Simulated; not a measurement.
ZnO: Sn on a Zn site

Start from a 24-atom supercell of ZnO in the wurtzite structure (space group P6_3mc, No. 186; a = 3.231 Å, c = 5.216 Å) at its relaxed geometry.

One thing is altered: one Zn atom is replaced by Sn, atoms relaxed at fixed cell, starting from a slightly rattled geometry.

Computed with PBEsol, spin-orbit coupling left out, earlier PAW set. Settings: 4×4×4 k-points, 0.01 eV Fermi–Dirac smearing.

```tsv
quantity	base	changed	shift
pressure	0.0 GPa	5.1 GPa	+5.1 GPa
gap of the supercell	0.70 eV	0.73 eV	+0.03 eV
total moment of the cell	–	0.0 μB	–
```

Final structure:

```xyz
24
Lattice="4.8463 -2.7980 -5.2158 3.2308 5.5960 0.0000 1.6154 -2.7980 5.2158" Properties=species:S:1:pos:R:3 pbc="T T T"
Sn     1.6244     1.1434    -0.1369
Zn     6.4533    -1.8729     0.0436
Zn     4.8568     0.9423    -0.0274
Zn     3.2444     3.7380     0.0335
Zn     8.0533     0.8980     0.0206
Zn     3.2176    -1.8993     0.0993
Zn     4.7920    -0.9483    -2.4510
Zn     4.8622    -0.9365     2.5295
Zn     3.2661     1.8489     2.7571
Zn     6.4666     1.8442    -2.5718
Zn     6.4672     1.7378     2.5593
Zn     1.5705    -0.9001     2.5814
O      6.4541    -1.8662    -1.9346
O      4.8275     0.9469    -1.9790
O      4.8727     0.8700     3.2935
O      8.0900     0.9415    -1.9391
O      3.1968    -1.9165    -1.8856
O      3.2068    -1.9381     2.8330
O      6.3013    -3.6931     0.8084
O      4.8491    -0.9113     0.5699
O      3.4080     1.9405     0.8166
O      8.0801    -0.9553     0.6661
O      6.4590     1.8156     0.6012
O      1.5975    -0.8305     0.5992
```

The two gaps are not the same gap: Sn brings two more valence electrons than Zn, which fill one more band, and the gap of the changed cell lies above that band. In so small a cell the defect repeats every few ångströms: this is an ordered compound, not a dilute defect. The small starting moment on Sn died away. The defect cell is spin-polarised and ends with 0.0 μB.
